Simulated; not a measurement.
The starting structures come from a database of crystals and need not be the phases stable at ambient conditions.

 Where the default PAW files enter, the runs use the earlier of the program's two default sets.

Input:

```
S2Si
1.0
    5.85337     0.00000     0.00000
    0.57349     5.82521     0.00000
    2.63994    -2.91260     3.93097
Si S
2 4
Cartesian
  2.92668   0.00000   1.96548
  0.00000   0.00000   0.00000
  6.74382   0.63206   1.83580
  3.64295   0.82424   3.80129
  3.92970   3.73684   2.09517
  3.81713   0.63206   0.12968
```

Space group of this cell: I-42d. The cell is taken as given.

Method: r2SCAN (plane waves, PAW).

The current runs along the normal of the first two printed vectors; no spin-orbit coupling. Scaled by the factor s: all lengths (ions clamped). Meshes 8×8×8 and 6×6 across the current in all rows.

| s | mean pressure (GPa) | slowest mid-gap decay constant κ (1/Å) |
|---|---|---|
| 0.98 | 6.0 | ? |
| 1.00 | 0.2 | 0.321 |
| 1.02 | -4.1 | 0.312 |

Task: Take the slope of the slowest mid-gap decay constant κ against ln s from the two given rows, extrapolate to s = 0.98, and say what the run there gives.

Result: Slope = (0.312 − 0.321) / ln 1.02 = -0.454 1/Å. The line gives 0.321 + (-0.454) × ln 0.98 = 0.330 1/Å. The run gives 0.328 1/Å, 0.002 1/Å under the line, 24 % of the predicted step.
